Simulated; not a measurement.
A (111) superlattice of 5 double layers of BP and 4 of AlN (both in the zinc blende type), in-plane lattice that of AlN; the cell holds B5P5Al4N4 (AlN held in this type, which need not be the stable form). The layers are 13.2 Å (BP) and 10.2 Å (AlN) thick, and the averaged potential energy of an electron has a slope of -1.5 MV/cm × e in BP. The cell is metallic at this level: its valence and conduction bands overlap by 0.93 eV.

Method: PBE (plane waves to 420 eV, PAW). Spin–orbit coupling is left out. Its k-point mesh 9×9×1, Fermi–Dirac width 0.01 eV.

Task: What slope would periodicity ask of AlN if the potential steps at the two interfaces cancelled, and what drop builds up across BP?

Result: The potential must return over a period, so the slope in AlN is −(-1.5) × 13.2 / 10.2 = about +2 MV/cm × e if the steps at the two interfaces cancel. The supercell shows +6.7, so they don't cancel here: the two interfaces of a (111) superlattice are bonded differently, and the difference of their steps enters the sum over a period. The drop across BP is 0.20 eV.
